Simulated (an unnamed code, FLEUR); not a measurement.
A FLEUR input for a self-consistent single point of KCdF₃ (Pm-3m, 5 atoms in the cell) (DFT, PBEsol, all-electron FLAPW (FLEUR), scalar-relativistic valence):

Input of the input generator:

```
KCdF3 crystal
&input film=f /
8.2809499535 0.0000000000 0.0000000000
0.0000000000 8.2809499535 0.0000000000
0.0000000000 0.0000000000 8.2809499535
1.0
1.0 1.0 1.0

5
19 0.0000000000 0.0000000000 0.0000000000
48 0.5000000000 0.5000000000 0.5000000000
9 0.0000000000 0.5000000000 0.5000000000
9 0.5000000000 0.0000000000 0.5000000000
9 0.5000000000 0.5000000000 0.0000000000

&comp jspins=1 /
&exco xctyp='PBEs' /
&kpt div1=6 div2=6 div3=6 gamma=t /
&end /
```

```xml
<?xml version="1.0" encoding="UTF-8" standalone="no"?>
<fleurInput fleurInputVersion="0.39">
   <comment>
      KCdF3 crystal                                                                                       
   </comment>
   <calculationSetup>
      <cutoffs Kmax="4.3" Gmax="17.2" GmaxXC="17.2" numbands="0"/>
      <scfLoop itmax="60" minDistance="0.00001" maxIterBroyd="25" imix="Anderson" alpha="0.05" precondParam="0.0" spinf="2.0"/>
      <coreElectrons ctail="T" frcor="F" kcrel="0" coretail_lmax="0"/>
      <xcFunctional name="PBEs" relativisticCorrections="F"/>
      <magnetism jspins="1"/>
      <soc l_soc="F" theta="0.0" phi="0.0" spav="F"/>
      <expertModes spex="0" secvar="F"/>
      <geometryOptimization l_f="T" forcealpha="1.0" forcemix="BFGS" epsdisp="0.00001" epsforce="0.00001"/>
      <ldaU l_linMix="F" mixParam="0.05" spinf="1.0"/>
   </calculationSetup>
   <cell>
      <bzIntegration valenceElectrons="48.0" mode="hist" fermiSmearingEnergy="0.00183747">
         <kPointListSelection listName="default-1"/>
         <!-- k-points included here -->
         <xi:include xmlns:xi="http://www.w3.org/2001/XInclude" href="kpts.xml"> </xi:include>
      </bzIntegration>
      <!-- symmetry operations included here -->
      <xi:include xmlns:xi="http://www.w3.org/2001/XInclude" href="sym.xml"> </xi:include>
      <bulkLattice scale="1.0">
         <bravaisMatrix>
            <row-1>    8.2809499535000004     0.0000000000000000     0.0000000000000000</row-1>
            <row-2>    0.0000000000000000     8.2809499535000004     0.0000000000000000</row-2>
            <row-3>    0.0000000000000000     0.0000000000000000     8.2809499535000004</row-3>
         </bravaisMatrix>
      </bulkLattice>
   </cell>
   <atomSpecies>
      <species name="Potassium (K)" element="K" atomicNumber="19">
         <mtSphere radius="2.68" gridPoints="925" logIncrement="0.013"/>
         <atomicCutoffs lmax="10" lnonsphr="8"/>
         <electronConfig flipSpins="F">
            <coreConfig>(1s1/2) (2s1/2) (2p1/2) (2p3/2)</coreConfig>
            <valenceConfig>(3s1/2) (3p1/2) (3p3/2) (4s1/2)</valenceConfig>
            <stateOccupation state="(4s1/2)" spinUp="0.5" spinDown="0.5"/>
         </electronConfig>
         <energyParameters s="4" p="4" d="3" f="4"/>
         <lo type="SCLO" l="0" n="3" eDeriv="0"/>
         <lo type="SCLO" l="1" n="3" eDeriv="0"/>
      </species>
      <species name="Cadmium (Cd)" element="Cd" atomicNumber="48">
         <mtSphere radius="2.47" gridPoints="853" logIncrement="0.015"/>
         <atomicCutoffs lmax="10" lnonsphr="8"/>
         <electronConfig flipSpins="F">
            <coreConfig>(1s1/2) (2s1/2) (2p1/2) (2p3/2) (3s1/2) (3p1/2) (3p3/2) (4s1/2) (3d3/2) (3d5/2)</coreConfig>
            <valenceConfig>(4p1/2) (4p3/2) (5s1/2) (4d3/2) (4d5/2)</valenceConfig>
         </electronConfig>
         <energyParameters s="5" p="5" d="4" f="4"/>
         <lo type="SCLO" l="1" n="4" eDeriv="0"/>
         <lo type="HELO" l="2" n="5" eDeriv="0"/>
      </species>
      <species name="Fluorine (F)" element="F" atomicNumber="9">
         <mtSphere radius="1.40" gridPoints="483" logIncrement="0.022"/>
         <atomicCutoffs lmax="6" lnonsphr="4"/>
         <electronConfig flipSpins="F">
            <coreConfig>(1s1/2)</coreConfig>
            <valenceConfig>(2s1/2) (2p1/2) (2p3/2)</valenceConfig>
            <stateOccupation state="(2p1/2)" spinUp="0.8333333333333" spinDown="0.8333333333333"/>
            <stateOccupation state="(2p3/2)" spinUp="1.6666666666667" spinDown="1.6666666666667"/>
         </electronConfig>
         <energyParameters s="2" p="2" d="3" f="4"/>
      </species>
   </atomSpecies>
   <atomGroups>
      <atomGroup species="Potassium (K)">
         <relPos label="                   1">.0000000000 .0000000000 .0000000000</relPos>
         <force calculate="T" relaxXYZ="TTT"/>
      </atomGroup>
      <atomGroup species="Cadmium (Cd)">
         <relPos label="                   2">1.000/2.000 1.000/2.000 1.000/2.000</relPos>
         <force calculate="T" relaxXYZ="TTT"/>
      </atomGroup>
      <atomGroup species="Fluorine (F)">
         <relPos label="                   3">.0000000000 1.000/2.000 1.000/2.000</relPos>
         <relPos label="                   4">1.000/2.000 .0000000000 1.000/2.000</relPos>
         <relPos label="                   5">1.000/2.000 1.000/2.000 .0000000000</relPos>
         <force calculate="T" relaxXYZ="TTT"/>
      </atomGroup>
   </atomGroups>
   <output dos="F" band="F" slice="F">
      <checks vchk="F" cdinf="F"/>
      <bandDOS minEnergy="-.5*Htr" maxEnergy="0.5*Htr" sigma="0.015" storeEVData="T"/>
      <vacuumDOS vacdos="F" integ="F" star="F" nstars="0" locx1="0.0" locy1="0.0" locx2="0.0" locy2="0.0" nstm="0" tworkf="0.0"/>
      <unfoldingBand unfoldBand="F" supercellX="1" supercellY="1" supercellZ="1"/>
      <plotting iplot="0" polar="F">
         <plot TwoD="T" vec1="  1.0  0.0  0.0" vec2="  0.0  1.0  0.0" vec3="  0.0  0.0  1.0" zero="  0.0  0.0  0.0" file="plot"/>
      </plotting>
      <chargeDensitySlicing numkpt="0" minEigenval="0.0" maxEigenval="0.0" nnne="0" pallst="F"/>
      <specialOutput eonly="F"/>
      <magneticCircularDichroism mcd="F" energyLo="-10.0" energyUp="0.0"/>
   </output>
  <!-- We include the file relax.xml here to enable relaxations (see documentation) -->
  <xi:include xmlns:xi="http://www.w3.org/2001/XInclude" href="relax.xml"> <xi:fallback/> </xi:include>
</fleurInput>
```

### Question
Write the same calculation as an input for the unnamed code.

### Answer
One input that does it (others would too):

Unnamed-code input:
```yaml
crystal:
  lattice:
    - [4.38209000, 0.00000000, 0.00000000]
    - [0.00000000, 4.38209000, 0.00000000]
    - [0.00000000, 0.00000000, 4.38209000]
  atoms:
    - { symbol: K, position: [0.00000000, 0.00000000, 0.00000000] }
    - { symbol: Cd, position: [0.50000000, 0.50000000, 0.50000000] }
    - { symbol: F, position: [0.00000000, 0.50000000, 0.50000000] }
    - { symbol: F, position: [0.50000000, 0.00000000, 0.50000000] }
    - { symbol: F, position: [0.50000000, 0.50000000, 0.00000000] }
basis:
  ecutwfc: 30.9 Ry
kpoints:
  mp_grid: { grid: [6, 6, 6] }
hamiltonian:
  xc: pbesol
  pseudopotentials: { paw: { folder: ./paw }, kind: paw }
scf:
  occupations: { method: fermi_dirac, width: 0.0037 Ry }
output:
  forces: true
  eigenvalues: true
  stress: true
```

Basis settings and potentials, where a program has them, do not carry over. This input uses DFT, PBEsol, plane waves, PAW files made with PBE. The width in Ry is rounded to four decimals. Both were run: gap on the mesh 3.032 eV in FLEUR and 2.961 in the unnamed code.

On the unnamed code: the starting cell comes from a database of computed structures (which also holds hypothetical and non-ambient phases and stackings), without a prior relaxation at this level.

On FLEUR: the starting cell comes from a database of computed structures (which also holds hypothetical and non-ambient phases and stackings), without a prior relaxation at this level. Values depend on the basis (sphere radii, cutoffs, local orbitals), which need not be converged.
